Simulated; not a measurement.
(BaO)8/(AgCl)4 rock salt (001) superlattice on BaO, space group P4/nmm.

```
CELL_PARAMETERS angstrom
      3.94120     0.00000     0.00000
      0.00000     3.94120     0.00000
      0.00000     0.00000    33.79530
ATOMIC_POSITIONS crystal
  Ba 0.00000 0.00000 0.00297
  O  0.50000 0.50000 0.00538
  Ba 0.50000 0.50000 0.08552
  O  0.00000 0.00000 0.08517
  Ba 0.00000 0.00000 0.16794
  O  0.50000 0.50000 0.16813
  Ba 0.50000 0.50000 0.25039
  O  0.00000 0.00000 0.25026
  Ba 0.00000 0.00000 0.33295
  O  0.50000 0.50000 0.33307
  Ba 0.50000 0.50000 0.41539
  O  0.00000 0.00000 0.41520
  Ba 0.00000 0.00000 0.49781
  O  0.50000 0.50000 0.49816
  Ba 0.50000 0.50000 0.58036
  O  0.00000 0.00000 0.57795
  Ag 0.00000 0.00000 0.64891
  Cl 0.50000 0.50000 0.66958
  Ag 0.50000 0.50000 0.75408
  Cl 0.00000 0.00000 0.74754
  Ag 0.00000 0.00000 0.82925
  Cl 0.50000 0.50000 0.83580
  Ag 0.50000 0.50000 0.93442
  Cl 0.00000 0.00000 0.91375
```

These are PBE (plane waves to 420 eV, PAW) values and carry that method's errors. Spin–orbit coupling is left out; PBE gaps are too small against experiment. Its k-point mesh 6×6×1, Fermi–Dirac width 0.01 eV.

List the levels next to the gap at Γ of this cell's own (folded) zone, from the top of the valence band (the table ends after a fixed count of bands, which can cut a degenerate set).


```tsv
band	E − E_v (eV)
v4	-1.135
v3	-1.111
v2	-1.111
v1	-1.042
c1	0.877
c2	1.253
c3	1.275
c4	1.414
```
